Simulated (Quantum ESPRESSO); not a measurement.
**Parameter sweep on the (100) slab of Mg2Sn (cut from a parent of space group no. 225; 6 atoms in the cell)**

```
CELL_PARAMETERS angstrom
      4.78026     0.00000     0.00000
     -4.78026     4.78026     0.00000
      0.00000     0.00000    15.07020
ATOMIC_POSITIONS crystal
  Mg 0.50000 0.50000 0.33178
  Mg 0.50000 0.00000 0.33178
  Mg 0.50000 0.00000 0.55607
  Mg 0.50000 0.50000 0.55607
  Sn 0.00000 0.00000 0.66822
  Sn 0.00000 0.50000 0.44392
```

Base run A: Quantum ESPRESSO with PBE, GBRV 1.5 ultrasoft (PBE) pseudopotentials, self-consistent single point.

Its settings: ecutwfc = 40 Ry; ecutrho = 200 Ry; occupations = smearing; smearing = methfessel-paxton; degauss = 0.019992 Ry; potentials = {Mg: mg_pbe_v1.4.uspp.F.UPF, Sn: sn_pbe_v1.4.uspp.F.UPF}; K_POINTS = automatic 5 5 1 0 0 0; conv_thr = 1e-10 Ry; mixing_beta = 0.4.

The starting cell comes from a database of computed structures (which also holds hypothetical and non-ambient phases and stackings), without a prior relaxation at this level. The slab is cut from that crystal, and its faces are unrelaxed. The two faces of this cut differ, and no dipole correction was used.

ΔF is the free energy per atom less that of run A. 

| run | degauss, K_POINTS | ΔF (meV/atom) | largest force (eV/Å) | TS (meV/atom) | k-points |
|---|---|---|---|---|---|
| A | 0.019992 Ry, automatic 5 5 1 0 0 0 | 0.00 | 0.619 | -0.6 | 6 |
| B | 0.002205 Ry, automatic 7 7 1 0 0 0 | 14.3 | 0.721 | 0.1 | 10 |
| C | 0.0073499 Ry, automatic 7 7 1 0 0 0 | 14.2 | 0.727 | -0.3 | 10 |
| D | 0.02205 Ry, automatic 7 7 1 0 0 0 | 15.1 | 0.678 | 1.0 | 10 |
| E | 0.002205 Ry, automatic 8 8 1 0 0 0 | 19.3 | 0.716 | 0.2 | 15 |
| F | 0.0073499 Ry, automatic 8 8 1 0 0 0 | 18.8 | 0.712 | 1.0 | 15 |
| G | 0.02205 Ry, automatic 8 8 1 0 0 0 | 16.0 | 0.674 | 3.7 | 15 |
| H | 0.002205 Ry, automatic 9 9 1 0 0 0 | 18.8 | 0.685 | 0.2 | 15 |
| I | 0.0073499 Ry, automatic 9 9 1 0 0 0 | 18.1 | 0.670 | 1.4 | 15 |
| J | 0.02205 Ry, automatic 9 9 1 0 0 0 | 15.1 | 0.652 | 3.1 | 15 |
| K | 0.002205 Ry, automatic 11 11 1 0 0 0 | 17.0 | 0.678 | 0.1 | 21 |
| L | 0.0073499 Ry, automatic 11 11 1 0 0 0 | 16.5 | 0.657 | 0.8 | 21 |
| M | 0.02205 Ry, automatic 11 11 1 0 0 0 | 14.6 | 0.644 | 2.6 | 21 |

Run B against A: The free energy rises by 14.3 meV/atom and the largest force goes from 0.619 to 0.721 eV/Å.

Run I against A: The free energy rises by 18.1 meV/atom and the largest force goes from 0.619 to 0.670 eV/Å.
